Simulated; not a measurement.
**AlRu, response to strain**

Base system: AlRu in the CsCl type structure (space group Pm-3m, No. 221; a = 2.977 Å; relaxed with 0.1 eV smearing).

Strains are applied to the cell and any free atomic positions relax.

Method: Kohn–Sham DFT with the PBEsol functional, run with PAW and 420 eV plane waves, no SOC.

Candidates:
(a) isotropic strain +0.50 %
(b) isotropic strain +1.50 %
(c) isotropic strain +2.50 %

Notes on the quantities. energy relative to the base: free energy F.

Task: Estimate the energy of each relative to the base, in meV/atom, and list them highest first.

Result: (c) isotropic strain +2.50 % (+47 meV/atom), (b) isotropic strain +1.50 % (+17 meV/atom), (a) isotropic strain +0.50 % (+2.0 meV/atom)

No phonon test of stability was made. The final runs are not spin-polarised.
